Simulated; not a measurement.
A 65-atom cell of Sb on the Si site + Si interstitial in silicon, charge +1, off equilibrium (a step of a relaxation). All values below come from PBE, PAW (plane waves to 420 eV). 2×2×2 shifted k-points, no spin polarisation. The relaxation began from the geometry relaxed at the charge before, with small random moves. Other starts of this defect can end lower.

```
65
Lattice="10.940 0.000 0.000 0.000 10.940 0.000 0.000 0.000 10.940" Properties=species:S:1:pos:R:3 pbc="T T T"
Sb    -0.057    -0.099    -0.072
Si     0.010     2.756     2.754
Si     1.411     1.439     1.449
Si     1.382     4.106     4.101
Si     2.762     0.005     2.752
Si     2.754     2.754     0.005
Si     4.108     1.385     4.107
Si     4.105     4.106     1.380
Si     0.035     0.037     5.487
Si     0.043     2.803     8.177
Si     1.391     1.396     6.856
Si     1.387     4.135     9.588
Si     2.805     0.045     8.181
Si     2.752     2.748     5.479
Si     4.126     1.393     9.590
Si     4.124     4.122     6.837
Si     0.032     5.488     0.029
Si     0.040     8.179     2.796
Si     1.397     6.858     1.393
Si     1.392     9.589     4.132
Si     2.755     5.480     2.745
Si     2.799     8.187     0.041
Si     4.121     6.841     4.122
Si     4.135     9.593     1.385
Si     0.004     5.448     5.451
Si     0.179     8.138     8.091
Si     1.457     6.761     6.753
Si     1.535     9.459     9.428
Si     2.768     5.468     8.216
Si     2.764     8.219     5.464
Si     4.129     6.832     9.577
Si     4.120     9.584     6.827
Si     5.486     0.037     0.037
Si     5.483     2.752     2.748
Si     6.854     1.396     1.385
Si     6.845     4.116     4.116
Si     8.182     0.038     2.794
Si     8.183     2.797     0.041
Si     9.591     1.395     4.127
Si     9.596     4.129     1.385
Si     5.458     0.001     5.449
Si     5.466     2.762     8.216
Si     6.760     1.459     6.760
Si     6.834     4.123     9.573
Si     8.143     0.188     8.121
Si     8.215     2.763     5.457
Si     9.452     1.595     9.432
Si     9.578     4.119     6.833
Si     5.449     5.454     0.001
Si     5.458     8.220     2.763
Si     6.761     6.753     1.458
Si     6.837     9.578     4.120
Si     8.217     5.459     2.767
Si     8.095     8.145     0.150
Si     9.585     6.828     4.121
Si     9.436     9.471     1.535
Si     5.495     5.488     5.487
Si     5.460     8.204     8.202
Si     6.867     6.861     6.857
Si     6.773     9.600     9.583
Si     8.199     5.459     8.192
Si     8.201     8.204     5.453
Si     9.596     6.765     9.579
Si     9.603     9.579     6.799
Si    -1.874    -1.871    -1.849
```

Q: Which atoms (counted from 1) feel the largest forces, and how much energy is released by the end of this relaxation?

A: 
| atom | Fx | Fy | Fz | size (eV/Å) |
|---|---|---|---|---|
| Sb1 | -0.30 | 0.55 | -0.18 | 0.65 |
| Si28 | 0.53 | -0.14 | 0.21 | 0.58 |
| Si63 | -0.34 | 0.26 | -0.34 | 0.54 |
| Si26 | -0.42 | -0.05 | 0.30 | 0.52 |
| Si64 | -0.43 | -0.16 | -0.20 | 0.50 |
Relaxation lowers the energy by 0.11 eV.
